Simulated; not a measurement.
## How far PBE and r2SCAN part for Cs2O2

Start from Cs₂O₂ (space group Immm, No. 71; a = 4.378 Å, b = 6.587 Å, c = 7.645 Å; a cell from a computed database, its experimental status unchecked; with O–O pairs, as in a peroxide).

(Cell as relaxed with PBE.)

Levels (PAW): PBE (420 eV, no spin-orbit coupling); r2SCAN (500 eV, no spin-orbit coupling).

Each level relaxes its own structure.

```csv
quantity,PBE,r2SCAN
volume per atom,27.56 Å³,(withheld)
space group,Immm (No. 71),(withheld)
band gap,1.68 eV,(withheld)
gap character,"indirect, Γ → k = (0.111, -0.111, 0.111) in the run's primitive reciprocal basis",(withheld)
electron mass,"0.59 mₑ along a, 0.77 mₑ along b, 0.50 mₑ along c",(withheld)
hole mass,"2.8 mₑ along a, 1.7 mₑ along b, 1.4 mₑ along c",(withheld)
```

**Question.** Predict the r2SCAN column.

**Answer.** 
- volume per atom, r2SCAN: 26.30 Å³
- space group, r2SCAN: Immm (No. 71)
- band gap, r2SCAN: 2.14 eV
- gap character, r2SCAN: indirect, Γ → k = (0.111, -0.111, 0.111) in the run's primitive reciprocal basis
- electron mass, r2SCAN: 0.57 mₑ along a, 0.70 mₑ along b, 0.52 mₑ along c
- hole mass, r2SCAN: 2.7 mₑ along a, 1.6 mₑ along b, 1.3 mₑ along c

PBE's volume per atom lies 1.26 Å³ above r2SCAN's (4.8 %); PBE's band gap lies 0.46 eV below r2SCAN's; the two agree on the space group and gap character. Neither level is exact; r2SCAN is the comparison here, not a measurement.

Masses are band curvatures over ±0.01 Å⁻¹ around the edge. Stability against distortions was not tested.
